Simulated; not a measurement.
Band offsets of AlAs less InP at a (11-20) junction, both in the wurtzite type (InP and AlAs held in this type, which need not be the stable form) on the lattice of InP, plain interfaces, from a 7/7 superlattice relaxed at PBE. Every level ran on that geometry; hybrids on coarser meshes.

Values marked by level come from PBE (plane waves to 420 eV, PAW); HSE06 (plane waves to 420 eV, PAW); HSE06 with spin-orbit coupling (plane waves to 420 eV, PAW). Geometries and values that name no level are of the first. Values not marked SOC have no spin–orbit coupling; PBE gaps are too small against experiment. Its k-point mesh 4×4×1, Fermi–Dirac width 0.01 eV. HSE06 ran on meshes of its own (3×3×5, 3×3×1, 3×3×4); its edges and gaps are taken over the mesh and over extra points off it, mostly where PBE has its edges.

```
level                     valence offset (eV)  conduction offset (eV)  alignment
------------------------  -------------------  ----------------------  ---------
PBE                                     +0.13                       –          –
HSE06 edges, PBE line-up                    …                       …          –
HSE06                                       …                       …          –
HSE06+SOC                                   …                       …          –
```

### Question
Some entries are withheld; supply them.

### Answer

- HSE06 edges, PBE line-up, valence offset (eV): +0.12
- HSE06 edges, PBE line-up, conduction offset (eV): +0.63
- HSE06, valence offset (eV): +0.14
- HSE06, conduction offset (eV): +0.66
- HSE06+SOC, valence offset (eV): +0.14
- HSE06+SOC, conduction offset (eV): +0.66

Against the last row, PBE's valence offset differs by -0.01 eV (PBE less that row).
